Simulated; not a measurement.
BeS, thickness series

Start from BeS in the zinc blende structure (space group F-43m, No. 216; a = 4.876 Å). Axes: x, y, z lie along the cube axes.

Free-standing slabs (2 atom(s) a layer) normal to [110] with 15 Å of vacuum; in-plane cell held at bulk.

Calculations: PBE (PAW, no spin-orbit coupling).

Candidates:
(a) 2 layers
(b) 1 layer
(c) 7 layers

For the base:

The band gap is 3.15 eV.

Task: Order them by band gap, lowest first.

Result: (c) 7 layers (2.72 eV), (b) 1 layer (3.18 eV), (a) 2 layers (4.07 eV)

Whether these cells are dynamically stable was not tested.
